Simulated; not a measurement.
DFT, LDA, plane waves, the program's default PAW files, spin-polarised: Ba2CoCu2(SO)2, supercell, atoms displaced (from the phase in space group 139, mp-1078706) (O2S2CoCu2Ba2), 9 atoms, spin-polarised from a ferromagnetic start (3 μB on Co, 1 μB on Cu). Basis and mesh were picked for this test and aren't claimed converged.

```json
{
  "cell": "10.28, 10.28, 10.28 Å; 157.5, 157.5, 32°",
  "distance_to_the_nearest_atom": "1.95 to 2.74 Å",
  "task": "single point",
  "k mesh": "4×4×6",
  "hamiltonian.xc": "lda",
  "kind_of_files": "paw",
  "scf.occupations.method": "fermi_dirac",
  "scf.occupations.width": "0.05 eV",
  "output.forces": "true",
  "magnetization.spin_polarized": "true",
  "binding of workers (--pin)": "off",
  "k-point pools (--kpoint-pools)": "1",
  "memory maximum (--max-ram)": "8GiB",
  "accuracy": "medium (default)",
  "basis.precision": "auto (default)",
  "basis.xc_grid": "1 (default)",
  "scf.eigensolver.kind": "auto (default)",
  "scf.convergence.dr2_threshold": "1e-07 (default)",
  "scf.lower_state_search": "light (default)",
  "k-points after symmetry (for each spin)": "52",
  "bands_at_the_start": "63",
  "electrons": "99",
  "plane waves at Γ": "3117",
  "cutoff (eV)": "420",
  "FFT grid": "27×27×72",
  "symmetry_operations": "1"
}
```

Settings of this run: scf.mixing.algorithm = anderson, scf.mixing.preconditioner = auto, scf.mixing.ndim = 1; 4 threads.

```
iteration  dr2 (eV)     Hψ
---------  --------  -----
1            5.18e1  34956
2            7.81e0  15353
3            4.24e0  10727
4            2.68e0   8321
5            1.96e0   8631
6            1.47e0  10632
7            1.14e0  10618
8           9.04e-1   7417
9           7.26e-1   7399
10          5.91e-1   6832
11          4.85e-1   7998
12          4.01e-1   7283
13          3.33e-1   7205
14          2.76e-1   7553
…                 …      …
38          7.96e-4   6712
39          6.21e-4   6750
40          4.88e-4   6680
41          3.96e-4   6674
42          3.13e-4   6712
43          2.32e-4   6666
44          1.96e-4   6701
45          1.50e-4   6639
…                 …      …
68          4.64e-7   6718
69          3.78e-7   6686
70          2.88e-7   6670
71          2.37e-7   6715
72          1.79e-7   6649
73          1.48e-7   6655
74          1.12e-7   6645
75          9.23e-8  26217
```

It converged after 75 SCF iterations (all cycles of the run, searches included).

Problem. The cycle is slow. Which setting should be changed?

Solution. Several could match; the one computed here: scf.mixing.ndim = not set (23 SCF iterations (all cycles of the run, searches included)), all else kept. With more settings changed, the fewest of all runs of this system: scf.mixing.algorithm = auto (default), scf.mixing.preconditioner = ldos, scf.mixing.ndim = not set (15). The first change moves the result by: energy under 0.001 meV/atom, forces (largest component) 0.56 meV/Å, magnetization under 0.001 μB/atom, absolute magnetization under 0.001 μB/atom. Counts are of single runs.

Keys are those of the program.
